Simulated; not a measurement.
The parent structure is ZnTe in the zinc blende structure (space group F-43m, No. 216; a = 6.179 Å).

One thing is altered: cell and atoms relaxed at a pressure of 9 GPa.

Levels (PAW): PBE (420 eV, spin-orbit coupling left out); r2SCAN (500 eV, scalar-relativistic without spin-orbit coupling); HSE06 (420 eV, scalar-relativistic without spin-orbit coupling); PBE+SOC (420 eV, with spin-orbit coupling).

One geometry, relaxed with PBE, under each level:

Notes on the quantities. hole mass: degenerate bands, along [100].

The valence-band top lists the three highest levels at Γ (Kramers pairs under SOC), from the VBM.

```csv
level,band gap,lowest conduction level above the VBM at special points,valence-band top at Γ,electron mass,hole mass,pressure
PBE,1.80 eV,Γ 1.80 eV; L 1.93 eV; X 2.10 eV; U 2.51 eV,"0.00, 0.00, 0.00 eV",0.11 mₑ (at Γ),"0.11, 0.38, 0.38 mₑ (at Γ)",9.00 GPa
r2SCAN,2.31 eV,Γ 2.40 eV; L 2.37 eV; X 2.40 eV; U 2.83 eV,–,"0.93 mₑ along k, 0.23 mₑ across (off the special points)","0.13, 0.38, 0.38 mₑ (at Γ)",7.47 GPa
HSE06,___,___,–,–,–,–
PBE+SOC,1.51 eV,Γ 1.51 eV; L 1.64 eV; X 1.81 eV; U 2.21 eV,"0.00, 0.00, -0.92 eV",0.10 mₑ (at Γ),"0.12, 0.34 mₑ (at Γ)",9.03 GPa
```

Problem. Give the withheld HSE06 results, read only at the points of a Γ-centred 6×6×6 mesh.

Solution. 
- HSE06, band gap: 2.79 eV (an upper bound: the mesh would miss a conduction-band minimum off the special points, such as r2SCAN shows)
- HSE06, lowest conduction level above the VBM at special points: Γ 2.87 eV; L 2.86 eV; X 2.79 eV

Single points use the geometry relaxed with PBE. Their cutoffs differ, which shifts pressures a little. The spin-orbit shifts are approximate. With Te present, leaving out spin-orbit coupling can change the band edges. Load acts through the strain it causes; cell and atoms are relaxed under it. Effective masses come from finite differences of ±0.01 Å⁻¹. Along k means along the line from Γ to the band edge. Whether these cells are dynamically stable was not tested. Tetrahedral semiconductors of this kind turn to denser phases somewhere between about 1 and 50 GPa; those were not computed, so compressed cells here can lie past the real transition.
